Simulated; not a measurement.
The starting structures come from a database of crystals and need not be the phases stable at ambient conditions.

 Where the default PAW files enter, the runs use the earlier of the program's two default sets.

Crystal: LaF3 (P6_3/mmc, not sure to be the ambient phase, 8 atoms a cell, 13.7 Å³ an atom); both levels run on this one cell.

Complex bands along the normal of (001) by the program (plane waves, PAW, no spin-orbit coupling). r2SCAN gives a gap of 6.80 eV and a slowest mid-gap decay of 0.490 1/Å.

Task: What does PBE give on the same cell, and what does that do to the current through 2 nm?

Result: Gap 5.95 eV, κ = 0.466 1/Å. The mid-gap transmission through 2 nm changes by exp(2 × 20 × (0.490 − 0.466)) = a factor of 2.6 against r2SCAN.

The program is a code for electronic structure.
